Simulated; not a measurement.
F interstitial in rutile SnO2 (start: void with 4O nearest; 72-site cell, 2×2×2 shifted sampling). The numbers are results of PBE, PAW (plane waves to 420 eV), not measurements. Total energies of the localised charge states, counted from that of charge +1, and their image corrections (point charge with alignment); the host's valence-band maximum lies at 8.740 eV on the cells' energy zero and its gap is 0.68 eV.

```tsv
charge	moment (μB)	E − E(first) (eV)	correction (eV)
+1	not spin-polarised	0.000	0.236
0	1.0	10.079	0.000
−1	not spin-polarised	19.210	0.023
```

**Question.** Derive the transition levels above the valence-band maximum and say which of them are thermodynamic.

**Answer.** A level is the Fermi energy at which two charges have equal formation energy: ε(q/q′) = [E(q′) + corr(q′) − E(q) − corr(q)] / (q − q′) − E_VBM.
ε(+1/0) = [(10.079 + 0.000) − (0.000 + 0.236)] / 1 − 8.740 = 1.10 eV
ε(0/−1) = [(19.210 + 0.023) − (10.079 + 0.000)] / 1 − 8.740 = 0.41 eV
Neither is thermodynamic: ε(+1/0) lies above ε(0/−1), so the neutral state is never the most stable one. The charge would change straight from +1 to −1 midway between the two levels, which is slightly above the 0.68 eV gap, but by less than the levels' uncertainty, so whether it falls inside the gap stays open. PBE also makes the gap of SnO2 far too small, so the place of the levels in the real gap doesn't follow from this. ε(+1/0) itself lies above PBE's conduction-band minimum, where the neutral defect would give its electron to the host. The levels hold to tenths of an eV at best in this cell. Only the charges listed were compared. The geometries come from one start. Flagged in the runs: a doubtful potential alignment, a host whose relaxation on this sampling wasn't shown to rest, a strain field that reaches the edge of the cell.
